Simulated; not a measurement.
Start from BN in the zinc blende structure (space group F-43m, No. 216).

```yaml
crystal:
  lattice:
    - [0.00000, 1.80256, 1.80256]
    - [1.80256, 0.00000, 1.80256]
    - [1.80256, 1.80256, 0.00000]
  atoms:
    - { symbol: N, position: [0.75000, 0.75000, 0.75000] }
    - { symbol: B, position: [0.00000, 0.00000, 0.00000] }
```

The other end (x = 1) is BAs in the zinc blende structure (space group F-43m, No. 216): 13.55 Å³/atom, gap 1.08 eV.

The values are results of PBEsol/PAW, no spin-orbit coupling, earlier PAW set, not measurements.

As replaces a fraction x of N; each row is one arrangement (x, atoms in the cell, starting space group or random), fully relaxed.

One change was made to it. Results:

```tsv
quantity	base	after
mixing energy (to 0.01 eV only: unlike meshes or grids)	–	+0.48 eV/atom
band gap	4.29 eV	zero
shortest interatomic distance	1.561 Å	1.556 Å
```

Name the change that was made.
(A) x(As) = 0.5, 8 atoms, R3m
(B) x(As) = 0.5, 8 atoms, P-4m2
(C) x(As) = 0.75, 8 atoms, R3m

C, x(As) = 0.75, 8 atoms, R3m. For comparison, the mixing energy in the other runs: x(As) = 0.5, 8 atoms, P-4m2 gives +0.635 eV/atom; x(As) = 0.5, 8 atoms, R3m gives +0.70 eV/atom.

Each cell is one ordered arrangement of few atoms, which overstates ordering effects compared with a random alloy. Stability against distortions was not tested. The final runs are not spin-polarised. The zero or small gap of B4As3N and B2AsN can change with the level of theory.
